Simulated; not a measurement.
```yaml
crystal:
  lattice:
    - [4.26764, 0.00000, 0.00000]
    - [0.00000, 4.26764, 0.00000]
    - [0.00000, 0.00000, 38.11812]
  atoms:
    - { symbol: Ga, position: [0.00000, 0.00000, 0.99796] }
    - { symbol: Sb, position: [0.50000, 0.00000, 0.03972] }
    - { symbol: Ga, position: [0.50000, 0.50000, 0.08128] }
    - { symbol: Sb, position: [0.00000, 0.50000, 0.12300] }
    - { symbol: Ga, position: [0.00000, 0.00000, 0.16465] }
    - { symbol: Sb, position: [0.50000, 0.00000, 0.20635] }
    - { symbol: Ga, position: [0.50000, 0.50000, 0.24805] }
    - { symbol: Sb, position: [0.00000, 0.50000, 0.28974] }
    - { symbol: Ga, position: [0.00000, 0.00000, 0.33151] }
    - { symbol: Sb, position: [0.50000, 0.00000, 0.37316] }
    - { symbol: Ga, position: [0.50000, 0.50000, 0.41501] }
    - { symbol: Sb, position: [0.00000, 0.50000, 0.45624] }
    - { symbol: In, position: [0.00000, 0.00000, 0.50418] }
    - { symbol: As, position: [0.50000, 0.00000, 0.54561] }
    - { symbol: In, position: [0.50000, 0.50000, 0.58742] }
    - { symbol: As, position: [0.00000, 0.50000, 0.62892] }
    - { symbol: In, position: [0.00000, 0.00000, 0.67061] }
    - { symbol: As, position: [0.50000, 0.00000, 0.71214] }
    - { symbol: In, position: [0.50000, 0.50000, 0.75378] }
    - { symbol: As, position: [0.00000, 0.50000, 0.79532] }
    - { symbol: In, position: [0.00000, 0.00000, 0.83693] }
    - { symbol: As, position: [0.50000, 0.00000, 0.87852] }
    - { symbol: In, position: [0.50000, 0.50000, 0.92006] }
    - { symbol: As, position: [0.00000, 0.50000, 0.96203] }
```

These are PBE (plane waves to 420 eV, PAW) values and carry that method's errors. Scalar-relativistic, without spin–orbit coupling; with elements this heavy it can move edges by tenths of an eV. Its k-point mesh 7×7×1, Fermi–Dirac width 0.01 eV.

Question: This cell holds two materials in layers. Name them, and give its gap.

Answer: A (001) superlattice of 6 double layers of GaSb and 6 of InAs (both in the zinc blende type), in-plane lattice that of GaSb strained by about -3 % (nominal; -2.89 % against the relaxed bulk); the cell holds Ga6Sb6In6As6; its two interfaces are unlike, and offsets are their mean.
strain of bulk GaSb held on this lattice, in plane and along the normal: -2.89 %, then +2.34 %
strain of bulk InAs held on this lattice, in plane and along the normal: -2.45 %, then +2.50 %
PBE gap of the superlattice over the mesh and listed points off it: under 0.05 eV
